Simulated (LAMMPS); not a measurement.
Melts of Pt (fcc) cooled to 300 K at several rates.

Computed with classical MD, pair style eam, the elements' _u3.eam files (universal-3 set of Foiles, Baskes and Daw), run in LAMMPS.

```csv
cooling rate (K/s),energy above the crystal,state,density,coordination number,rough cost
3e+12,0.032 eV/atom,crystallised (mostly bcc-like: not the stable fcc),21.3 g/cm³ (one sample),13.7 (counted to 3.74 Å),22 core-minutes
1e+13,0.036 eV/atom,crystallised (close-packed with defects; still ordering while sampled at 300 K),21.2 g/cm³ (one sample),12.1 (counted to 3.38 Å),7 core-minutes
1e+14,0.088 eV/atom,glass,21.1 g/cm³ (one sample),13.1 (counted to 3.62 Å),4 core-minutes
```

Costs are rough and include melting and analysis.

Caution (rows 3e+12; 1e+13): the cell keeps the atom count and shape of the starting crystal, which eases freezing.
